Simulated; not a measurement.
## Zn: element substitutions

Take Zn in the hcp (Mg type) structure (space group P6_3/mmc, No. 194; a = 2.581 Å, c = 5.105 Å) as the base.

Each row replaces one element on all its sites; cell and atoms are relaxed.

Level of theory: r2SCAN, no spin-orbit coupling. Fe is run ferromagnetic, the others without spin polarisation.

Candidates:
(a) Zn → Fe
(b) Zn → Ga
(c) Zn → Cd
(d) Zn → Hg

Base values:

The volume per atom is 14.72 Å³. The Zn cell keeps stresses of 0.7 GPa in the plane and −1.2 GPa along c (compression positive), so its a and c are only approximate.

**Question.** Order them by volume per atom, lowest first.

**Answer.** (a) Zn → Fe (12.19 Å³), (b) Zn → Ga (17.99 Å³), (c) Zn → Cd (22.03 Å³), (d) Zn → Hg (28.02 Å³)

The Fe volume belongs to a ferromagnetic state with about 2.9 μB on each atom; non-magnetic and antiferromagnetic states, which can be lower and more compact in hcp Fe, were not tried. Swap products start from the parent's structure and symmetry; they can be hypothetical, and stability was not tested.
